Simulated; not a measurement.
## YN, response to strain

Start from YN in the rock salt structure (space group Fm-3m, No. 225).

```
CELL_PARAMETERS angstrom
      0.00000     2.42808     2.42808
      2.42808     0.00000     2.42808
      2.42808     2.42808     0.00000
ATOMIC_POSITIONS crystal
  Y  0.00000 0.00000 0.00000
  N  0.50000 0.50000 0.50000
```

Cartesian axes are those of the cell as printed.

Strains are applied to the cell and any free atomic positions relax.

Level of theory: PBEsol, PAW, cutoff 420 eV, no spin-orbit coupling.

Candidates:
(a) uniaxial strain ε_zz = −2.00 %
(b) uniaxial strain ε_zz = −0.50 %
(c) uniaxial strain ε_zz = +3.00 %

Notes on the quantities. energy relative to the base: free energy F.

Problem. Order them by energy relative to the base, lowest first.

Solution. (b) uniaxial strain ε_zz = −0.50 % (+0.4 meV/atom), (a) uniaxial strain ε_zz = −2.00 % (+6.7 meV/atom), (c) uniaxial strain ε_zz = +3.00 % (+12 meV/atom)

A case with no gap was solved on a k-mesh chosen for an insulator, which is coarse for it. Whether these cells are dynamically stable was not tested. The final runs are not spin-polarised.
